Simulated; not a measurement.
This concerns the strain energy of C, cell A over cell B. The value is E(A) − E(B), in meV per atom.

A: C (R-3m), 2 atoms in the cell, strained: lattice held at the given values, k-point mesh 14×14×14 on the run's own vectors.
```xyz
2
Lattice="2.6702 0.0000 0.0000 1.4956 2.2121 0.0000 1.4956 0.7942 2.0646" Properties=species:S:1:pos:R:3 pbc="T T T"
C     -0.0088    -0.0047    -0.0032
C      1.4241     0.7562     0.5194
```

B: C (I4₁/amd), 2 atoms in the cell, strained: lattice held at the given values, k-point mesh 14×14×14 on the run's own vectors.
```
CELL_PARAMETERS angstrom
      2.50459     0.00000     0.00000
      1.25230     2.31245     0.00000
      1.25230     0.95610     2.10554
ATOMIC_POSITIONS crystal
  C  0.00000 0.00000 0.00000
  C  0.25000 0.25000 0.25000
```

Computed with an electronic-structure code (plane waves, PAW), the program's default PAW set, cutoff 420 eV, 500 eV for r2SCAN. The structures are at rest with PBE, within the held lattices; other levels are single points on them. HSE06 runs on coarser k-point meshes, mended by the PBE difference between the two meshes. Neutral cells; Fermi-Dirac smearing of at most 0.05 eV in the solids, energies taken to zero width. The lattices are those relaxed with PBE or held as stated, so at other levels the solids can be strained, which adds to the spread. A dispersion term (D3(BJ), or D4 for r2SCAN) was computed beside these levels and is taken off wherever the name lacks it. The PAW files were made for PBE and serve at the other functionals too. Space groups of crystals are read within 0.01 Å. No zero-point or thermal terms.

**Question.** What is the computed value (PBE)?

**Answer.** -3 meV/atom for A less B, so C (R-3m) (A) lies lower.

**Question.** List the value at the remaining levels and say how far they part.

**Answer.** 
```tsv
Level	value (meV/atom)	less PBE
r2SCAN	-7	-4
HSE06	-3	0
```

The levels shown span 4 meV/atom, from r2SCAN (-7) to PBE (-3).

The program is a quantum-chemistry and plane-wave code.
